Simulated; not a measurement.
Starting structure for the (11-23) surface of hcp Tl in its 1x1 cell, outermost plane spacing 0.65 Å in the ideal cut.

```xyz
17
Lattice="6.1989 0.0000 0.0000 3.0995 7.8064 0.0000 0.0000 0.0000 26.5000" Properties=species:S:1:pos:R:3 pbc="T T T"
Tl     1.0332     2.2592     8.0534
Tl     5.1658     6.7777     8.7030
Tl     4.1326     3.4899     9.3525
Tl     5.1658     0.2020    10.0021
Tl     7.2321     4.7205    10.6517
Tl     2.0663     1.4326    11.3013
Tl     4.1326     5.9511    11.9508
Tl     5.1658     2.6632    12.6004
Tl     7.2321     7.1817    13.2500
Tl     2.0663     3.8939    13.8996
Tl     1.0332     0.6060    14.5492
Tl     5.1658     5.1245    15.1987
Tl     4.1326     1.8366    15.8483
Tl     8.2652     6.3551    16.4979
Tl     7.2321     3.0672    17.1475
Tl     5.1658     7.5857    17.7970
Tl     4.1326     4.2979    18.4466
```

The numbers are results of PBE (plane waves to 420 eV, PAW), not measurements.

Set-up: 17 atoms, 10.4 Å thick at the start (thin: gaps and levels are the slab's own); mesh 7x5x1; 0.1 eV smearing; dipole correction on; all atoms relaxed; no symmetry held; no spin, no spin-orbit, no U.

Question: Which atoms move most when this structure relaxes, how far, and what energy is gained?

Answer: the energy falls by 0.20 eV. Moves over a fifth of the largest (Å, atoms counted from 1):

```
atom     Δx     Δy     Δz
----  -----  -----  -----
Tl17  -0.03   0.08  -0.44
Tl1    0.01  -0.08   0.43
Tl14  -0.21   0.06   0.14
Tl6    0.05  -0.04   0.23
Tl12   0.04   0.03  -0.24
Tl16  -0.10   0.08  -0.20
Tl4   -0.16  -0.06  -0.13
Tl2   -0.04  -0.08   0.19
Tl8    0.05  -0.04  -0.14
Tl10   0.04   0.04   0.14
Tl5    0.12   0.02   0.04
Tl9    0.12   0.00   0.00
Tl13   0.09  -0.02  -0.03
```

Path of the relaxation:

```
step  E − E_final (eV)  largest force component (eV/Å)
----  ----------------  ------------------------------
1                0.205                           0.252
2                0.113                           0.188
3                0.025                           0.064
4                0.013                           0.112
5                0.002                           0.029
6                0.001                           0.027
7                0.001                           0.016
8                0.000                           0.002
```
